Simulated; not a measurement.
The starting structures come from a database of crystals and need not be the phases stable at ambient conditions.

By PBEsol, the system below comes out a metal.

Given:

```
MoN
1.0
    2.88584     0.00000     0.00000
   -1.44292     2.49921     0.00000
    0.00000     0.00000     2.85608
Mo N
1 1
Direct
  0.00000   0.00000   0.00000
  0.66667   0.33333   0.50000
```

Space group of this cell: P-6m2. The cell is taken as given; by PBEsol its mean pressure is -13.7 GPa.

The current runs along the normal of the first two printed vectors, the (001) plane. All runs by the program, plane waves and PAW, without spin-orbit coupling; the base is PBEsol.

| run | mean pressure (GPa) | G/A, both spins (10¹⁵ S/m²) |
|---|---|---|
| base | -13.7 | 1.49 |
| all lengths scaled by 0.98 | 8.5 | 1.54 |
| all lengths scaled by 1.02 | -30.1 | 1.44 |
| lengths across the current scaled by 0.98, ions clamped | -0.4 | 1.54 |
| lengths across the current scaled by 1.02, ions clamped | -24.5 | … |
| lengths along the current scaled by 0.97, ions clamped | -2.0 | 1.50 |
| lengths along the current scaled by 1.03, ions clamped | -23.3 | 1.49 |

Task: Some entries are withheld; supply them.

Result: 
- lengths across the current scaled by 1.02, ions clamped, G/A, both spins (10¹⁵ S/m²): 1.45
